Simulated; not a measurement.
BaSnO3 (Pm-3m) under uniaxial stress zz (compression positive): electron conductivity mass by PBEsol with spin-orbit coupling, rigid bands (plane waves, PAW). The unloaded cell, whose axes the loads refer to:

```xyz
5
Lattice="4.1219 0.0000 0.0000 0.0000 4.1219 0.0000 0.0000 0.0000 4.1219" Properties=species:S:1:pos:R:3 pbc="T T T"
Ba     2.0610     2.0610     2.0610
Sn     0.0000     0.0000     0.0000
O      0.0000     2.0610     0.0000
O      2.0610     0.0000     0.0000
O      0.0000     0.0000     2.0610
```

| uniaxial stress zz (compression positive) (GPa) | volume per atom (Å³) | electron conductivity mass (mₑ) |
|---|---|---|
| -2 | 14.07 | ? |
| -1 | 14.04 | 0.168 |
| 0 | 14.01 | 0.170 |
| 1 | 13.98 | 0.172 |
| 2 | 13.95 | 0.173 |

Q: Fit a straight line to ln(electron conductivity mass) against the load over the rows given, and predict the row at -2 GPa.

A: The means are x̄ = 0.500 GPa and ȳ = -1.7676; Σ(x − x̄)(y − ȳ) = 0.04984 and Σ(x − x̄)² = 5.000, so the slope is 0.997 % per GPa, and the rows given lie within 0.24 % of the line. At -2 GPa the line gives 0.167 mₑ; the calculation gives 0.166 mₑ, 0.32 % from it.

Masses are for dilute carriers at 300 K, harmonic means over directions unless an axis is named. Stresses and pressures are the targets of the relaxation. The structure type is held at every load. Geometry: cell and atoms relaxed with PBEsol.
